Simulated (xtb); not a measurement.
xtb 6.7.1, GFN2-xTB: Pt(Br)2(dadMe) (C[N]1=CC=[N](C)->[Pt]<-1([Br])[Br]), 17 atoms. The geometry is a generated start, not checked to be a minimum at this level.

| Item | Result |
|---|---|
| run flags | --grad |
| method | GFN2-xTB |
| --acc | 1 (default) |
| --etemp (K) | 300 (default) |
| basis functions | 62 |
| valence electrons | 58 |

```xyz
17

Pt    -1.0831     0.8838    -0.0095
Br    -1.3169     3.2372    -0.0148
Br    -3.4353     0.6463    -0.0286
C     -1.6784    -2.1542     0.0054
N     -0.7206    -1.0868    -0.0042
C      0.5467    -1.3610    -0.0072
C      1.4422    -0.2632    -0.0059
N      0.9194     0.9237    -0.0002
C      1.7749     2.0744     0.0106
H     -2.3288    -2.0708    -0.8669
H     -1.1881    -3.1310     0.0058
H     -2.3162    -2.0645     0.8866
H      0.9127    -2.3831    -0.0063
H      2.5171    -0.4153    -0.0060
H      2.8295     1.7873     0.0100
H      1.5610     2.6811     0.8923
H      1.5640     2.6963    -0.8611
```

Charge 0 and multiplicity 1 are set for this test and not shown to be the ground state.

One run each on 1 thread. Values of broydamp tried: 0.02, 0.05, 0.1, 0.2, 0.4 (default), 0.6, 0.8, 1.

**Question.** How does the count of SCC iterations change with broydamp, and where is it least?

**Answer.** Fewest SCC iterations: 0.2 with 17. The count rises to 26 at 0.02. All converge to one solution.

```csv
broydamp,SCC iterations,end
0.02,26,same solution
0.05,23,same solution
0.1,19,same solution
0.2,17,same solution
0.4 (default),19,same solution
0.6,19,same solution
0.8,21,same solution
1,21,same solution
```
